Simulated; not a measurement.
# 4 layers of MoSe2, started at parallel, shifted by (1/3,2/3) (MoSe2 trigonal-prismatic (1H); facing atoms over hollows or bridges)

Levels used, each named beside its values: PBE+D3(BJ) (plane waves to 420 eV, PAW); PBE+D3(BJ) with spin-orbit coupling (plane waves to 420 eV, PAW). Geometries and values that name no level are of the first. Values not marked SOC have no spin–orbit coupling; the runs are not spin-polarised; PBE gaps are too small against experiment. Its k-point mesh 12×12×1, Fermi–Dirac width 0.01 eV. A dipole correction is on.

- gap between facing atomic planes: 3.00, 3.01, 2.99 Å
- step of the vacuum level across the stack (top less bottom): -0.22 eV
- PBE gap over the mesh and listed points off it: 0.86 eV, indirect (lowest direct gap 1.34 eV)
- valence and conduction edges under the vacuum level of the lower face: 4.98 and 4.11 eV
- PBE+SOC gap at the same geometry: 0.85 eV

```yaml
crystal:
  lattice:
    - [3.28228, 0.00000, 0.00000]
    - [-1.64114, 2.84254, 0.00000]
    - [0.00000, 0.00000, 40.66000]
  atoms:
    - { symbol: Se, position: [0.66667, 0.33333, 0.22481] }
    - { symbol: Mo, position: [0.33333, 0.66667, 0.26601] }
    - { symbol: Se, position: [0.66667, 0.33333, 0.30711] }
    - { symbol: Se, position: [0.00000, 0.00000, 0.38077] }
    - { symbol: Mo, position: [0.66667, 0.33333, 0.42192] }
    - { symbol: Se, position: [0.00000, 0.00000, 0.46299] }
    - { symbol: Se, position: [0.33333, 0.66667, 0.53699] }
    - { symbol: Mo, position: [0.00000, 0.00000, 0.57815] }
    - { symbol: Se, position: [0.33333, 0.66667, 0.61921] }
    - { symbol: Se, position: [0.66667, 0.33333, 0.69286] }
    - { symbol: Mo, position: [0.33333, 0.66667, 0.73401] }
    - { symbol: Se, position: [0.66667, 0.33333, 0.77517] }
```
